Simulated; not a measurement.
The starting structures come from a database of crystals and need not be the phases stable at ambient conditions.

 Where the default PAW files enter, the runs use the earlier of the program's two default sets.

Consider the following.

```yaml
crystal:
  lattice:
    - [3.30779, 0.00000, 0.00000]
    - [-1.65390, 2.86463, 0.00000]
    - [0.00000, 0.00000, 4.98288]
  atoms:
    - { symbol: Mg, position: [0.33333, 0.66667, 0.00216] }
    - { symbol: Mg, position: [0.66667, 0.33333, 0.50216] }
    - { symbol: O, position: [0.33333, 0.66667, 0.40244] }
    - { symbol: O, position: [0.66667, 0.33333, 0.90244] }
```

Space group of this cell: P6_3mc, wurtzite. The cell is taken as given.

These are r2SCAN (plane waves, PAW) values and carry that method's errors.

The current runs along the normal of the first two printed vectors; no spin-orbit coupling. Scaled by the factor s: both lengths across the current (ions clamped). Meshes 12×12×6 and 12×12 across the current in all rows.

| s | mean pressure (GPa) | band gap (eV) |
|---|---|---|
| 0.98 | 5.6 | 4.42 |
| 1.00 | -0.3 | 4.15 |
| 1.02 | -5.1 | ? |

**Question.** Take the slope of the band gap against ln s from the two given rows, extrapolate to s = 1.02, and say what the run there gives.

**Answer.** Slope = (4.42 − 4.15) / ln 0.98 = -13.4 eV. The line gives 4.15 + (-13.4) × ln 1.02 = 3.89 eV. The run gives 3.90 eV, 0.01 eV over the line, 6 % of the predicted step.
